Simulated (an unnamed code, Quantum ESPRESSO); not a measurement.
An unnamed-code input for a self-consistent single point of TlBi2 (P6/mmm, 3 atoms in the cell) (DFT, LDA (PW92), plane waves, PAW files made with PBE):

Unnamed-code input:
```yaml
crystal:
  lattice:
    - [5.708660, 0.000000, 0.000000]
    - [-2.854330, 4.943845, 0.000000]
    - [0.000000, 0.000000, 3.393760]
  atoms:
    - { symbol: Tl, position: [0.000000, 0.000000, 0.000000] }
    - { symbol: Bi, position: [0.666667, 0.333333, 0.500000] }
    - { symbol: Bi, position: [0.333333, 0.666667, 0.500000] }
basis:
  ecutwfc: 30.9 Ry
kpoints:
  mp_grid: { grid: [6, 6, 8] }
hamiltonian:
  xc: lda
  pseudopotentials: { paw: { folder: ./paw }, kind: paw }
scf:
  occupations: { method: gaussian, width: 0.01 Ry }
output:
  forces: true
  eigenvalues: true
  stress: true
```

### Question
Translate this input to Quantum ESPRESSO.

### Answer
One input that does it (others would too):

```fortran
&control
    calculation = 'scf'
    prefix = 'pwscf'
    outdir = './tmp'
    pseudo_dir = './'
    tprnfor = .true.
    tstress = .true.
/
&system
    ibrav = 0
    nat = 3
    ntyp = 2
    ecutwfc = 70
    occupations = 'smearing'
    smearing = 'gaussian'
    degauss = 0.0099958
/
&electrons
    conv_thr = 1.0d-10
    mixing_beta = 0.7
/
ATOMIC_SPECIES
Tl   204.3800  Tl.upf
Bi   208.9804  Bi.upf
ATOMIC_POSITIONS crystal
Tl    0.000000000    0.000000000    0.000000000
Bi    0.666666667    0.333333333    0.500000000
Bi    0.333333333    0.666666667    0.500000000
K_POINTS automatic
6 6 8  0 0 0
CELL_PARAMETERS angstrom
   5.708660242     0.000000000     0.000000000
  -2.854330121     4.943844791     0.000000000
   0.000000000     0.000000000     3.393760000
```

Basis settings and potentials, where a program has them, do not carry over. This input uses DFT, LDA (PW92), plane waves, PseudoDojo standard norm-conserving (LDA) pseudopotentials. LDA parametrisations can differ slightly between programs. The smearing widths as run differ negligibly (0.01 Ry in the unnamed code, 0.0099958 Ry in Quantum ESPRESSO); the direct translation is `degauss = 0.01`. Both were run: pressure -3.25 GPa in the unnamed code and -3.33 in Quantum ESPRESSO. The unnamed code's pressure is the one without its finite-basis correction.

On the unnamed code: the starting cell comes from a database of computed structures (which also holds hypothetical and non-ambient phases and stackings), without a prior relaxation at this level. With a pressure of about -3 GPa the cell is away from its equilibrium volume at this level.

On Quantum ESPRESSO: the starting cell comes from a database of computed structures (which also holds hypothetical and non-ambient phases and stackings), without a prior relaxation at this level. With a pressure of about -3 GPa the cell is away from its equilibrium volume at this level.
